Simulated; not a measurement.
**NH2 on the 1x1 (111) surface of fcc Cu, one in a 2x2 cell, started at the site 'hollow Cu-Cu-Cu over Cu at depth 2.1 Å'**

All values below come from PBE (plane waves to 420 eV, PAW).

Model: 19-atom slab, 6.2 Å thick at the start under the adsorbate (thin: gaps and levels are the slab's own), 6x6x1 mesh, Fermi-Dirac 0.1 eV, dipole correction, 8 atoms held, the rest relaxed; start symmetry kept, larger cells not searched; spin-polarised, no spin-orbit, no U, no dispersion correction. The starting moment vanished. At the end it is bonded to 3 Cu. In PBE this state lies 0.25 eV over the lowest of the starts that converged ('bridge Cu-Cu (span 2.6 Å)').

```
Item                                                                                                                       Value
--------------------------------------------------------------------------------------  ----------------------------------------
adsorption energy against NH3(g) − ½ H2(g)                                                                         15.1 kcal/mol
work function of the top face                                                                                            3.39 eV
change of the work function                                                                                             -1.38 eV
change of the step from the bottom to the top vacuum level, against the clean slab                                      -1.40 eV
energy released by relaxation                                                                                            0.21 eV
height of the binding atom over the mean of the host atoms within 0.3 Å of the top one                                  158.2 pm
magnetic moment of the cell                                                                                              0.00 μB
nearest host atoms of the binding atom                                                  Cu at 1.97 Å, Cu at 2.26 Å, Cu at 2.26 Å
largest move of a host atom                                                                                               0.11 Å
cost                                                                                                very roughly 14 core-minutes
```

A negative adsorption energy means that the adsorbate is more stable on the surface than in its reference.
